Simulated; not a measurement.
Terminations of the (111) surface of fcc Au, measured from the surface 'clean 1x1'. Atoms come from or go to: Al: fcc Al, Au: fcc Au, Cr: bcc Cr, antiferromagnetic, In: tetragonal indium, Ir: fcc Ir, Rh: fcc Rh, Sc: hcp Sc, Si: silicon, Sn: beta tin, Ta: bcc Ta, V: bcc V, Zr: hcp Zr. ΔE is the energy of forming the row's surface from that one (negative: more stable at these reservoirs); the vacuum level's shift is aligned on the shared bottom. No zero-point or thermal terms. These are constructed structures in small cells; real faces may alloy, dewet or reconstruct in larger ones, and not all known structures of the face are among them. Slabs of about 12 Å with all that they carry, Fermi-Dirac smearing of 0.1 eV. Bottom of the slabs: a bare face, its two planes held. Relaxed from the named starts with such symmetry as they have, on meshes of like density; energies extrapolated to zero smearing; no spin-orbit coupling, no U. Spin-polarised runs, if any, are marked in brackets, and their order is one that fits the cell; the others ran without spin. A dash marks a value that is undefined for that row (no clear gap, or no work function of a gapped slab) or was not read reliably on its mesh.

Calculation: PBE (plane waves to 420 eV, PAW).

```tsv
surface	atoms added per 1x1	ΔE per 1x1 (eV)	shift of the vacuum level (eV)	work function (eV)
a pseudomorphic layer of Cr in the other hollow [spin, 4.3 μB a cell]	+1 Cr	(withheld)	-0.94	4.22
a pseudomorphic layer of In in the host's stacking	+1 In	-0.09	-1.46	3.74
a layer of Al in place of the second plane	+1 Al, -1 Au	(withheld)	-0.35	4.81
a layer of Rh in place of the second plane	-1 Au, +1 Rh	0.57	-0.03	5.12
a pseudomorphic layer of Sc in the host's stacking	+1 Sc	0.04	-1.34	3.81
one row in 2 of the top plane missing	-0.5 Au	(withheld)	-0.29	4.88
(√3x√3)R30° layer of Sn, one a cell, on the site that continues the host's stacking	+0.333 Sn	-0.10	-1.14	4.04
a pseudomorphic layer of Ta in the host's stacking	+1 Ta	0.95	-0.03	5.14
a pseudomorphic layer of Zr in the other hollow	+1 Zr	0.30	-0.81	4.37
a pseudomorphic layer of Si in the other hollow	+1 Si	0.41	-0.48	4.71
a pseudomorphic layer of Ir in the other hollow	+1 Ir	1.59	0.62	5.79
a pseudomorphic layer of V in the other hollow [spin, 2.0 μB a cell]	+1 V	(withheld)	-0.68	4.48
```

Question: Complete the blanks.

Answer: 
- a pseudomorphic layer of Cr in the other hollow [spin, 4.3 μB a cell], ΔE per 1x1 (eV): 1.49
- a layer of Al in place of the second plane, ΔE per 1x1 (eV): -0.60
- one row in 2 of the top plane missing, ΔE per 1x1 (eV): 0.20
- a pseudomorphic layer of V in the other hollow [spin, 2.0 μB a cell], ΔE per 1x1 (eV): 1.28
